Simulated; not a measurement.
Structures of equal composition on the (113) surface of silicon: 1 pair of surface atoms bonded, one Cl, on a paired Si at depth 0.0 Å; 1 pair of surface atoms bonded, one Cl, on a one-bond Si at depth 0.4 Å. The computed cell is 2x1 (two 1x1 cells) and holds the one Cl; magnetic moments are per computed cell, energies per 1x1 cell. The slabs share one bottom face, and each structure is named by its start. These are constructed structures in small cells; real faces may alloy, dewet or reconstruct in larger ones, and not all known structures of the face are among them. Slabs of about 17 Å, Fermi-Dirac smearing of 0.025 eV. Bottom of the slabs: built like the top, H on every dangling bond, free. Relaxed from the named starts with such symmetry as they have, on meshes of like density; energies extrapolated to zero smearing; spin only where a row says so; no spin-orbit coupling, no U. Brackets mark spin-polarised runs, whose order is one that fits the cell. Where a second, spin-polarised start was run, the lower counts.

The numbers are results of PBE (plane waves to 420 eV, PAW), not measurements.

### Question
Put the candidates in order of energy per 1x1 cell, lowest first, for PBE.

### Answer
1 pair of surface atoms bonded, one Cl, on a paired Si at depth 0.0 Å (0.000 eV [spin, 1.0 μB a cell], gap 0.35 eV on the mesh), 1 pair of surface atoms bonded, one Cl, on a one-bond Si at depth 0.4 Å (0.028 eV [spin, 1.0 μB a cell], gap 0.24 eV on the mesh)
